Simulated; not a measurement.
A structure of hcp Sc (0 0 1) on wurtzite GaN (0 0 1) (film strained to the substrate, faces as cut) off equilibrium:

```xyz
16
Lattice="3.2185 0.0000 0.0384 1.6092 2.7873 0.0317 0.5803 1.0447 25.6365" Properties=species:S:1:pos:R:3 pbc="T T T"
Ga     3.1965     1.8422     1.5942
Ga     1.6741     0.9688     4.1887
N      3.2907     1.9026     3.5530
N      1.7372     0.7685     0.4237
Ga     3.2827     1.8818     6.8273
Ga     1.6516     0.9334     9.3966
N      3.2672     1.8661     8.7844
N      1.6782     0.9567     6.1437
Ga     3.2145     1.8421    12.0472
Ga     1.4367     0.9332    14.7773
N      3.1205     1.8480    14.0311
N      1.6166     0.9160    11.3510
Sc     2.8987     1.9037    16.7716
Sc     2.4538     3.6633    19.5162
Sc     2.3212     1.8282    22.1942
Sc     2.3145     3.6828    24.8582
```

Method: PBE (plane waves to 420 eV, PAW). Scalar-relativistic, without spin–orbit coupling; the runs are not spin-polarised. Its k-point mesh 11×11×1, Fermi–Dirac width 0.05 eV.

**Question.** What forces act on the atoms (eV/Å, in the order given), and what is the pressure?

**Answer.** 
```csv
atom,Fx,Fy,Fz
Ga1,0.230,-0.164,-0.615
Ga2,0.006,-0.002,0.161
N3,-0.062,-0.089,-0.063
N4,-0.102,0.238,1.480
Ga5,-0.034,0.001,0.100
Ga6,-0.044,0.001,0.360
N7,-0.004,-0.001,-0.361
N8,-0.006,-0.011,-0.115
Ga9,-0.092,0.035,0.413
Ga10,0.313,-0.108,-1.637
N11,-0.603,0.232,-0.020
N12,-0.054,0.019,0.145
Sc13,0.324,-0.171,1.057
Sc14,0.088,0.023,0.242
Sc15,0.082,-0.017,-0.272
Sc16,-0.042,0.011,-0.873
```

Pressure: 2.51 GPa.
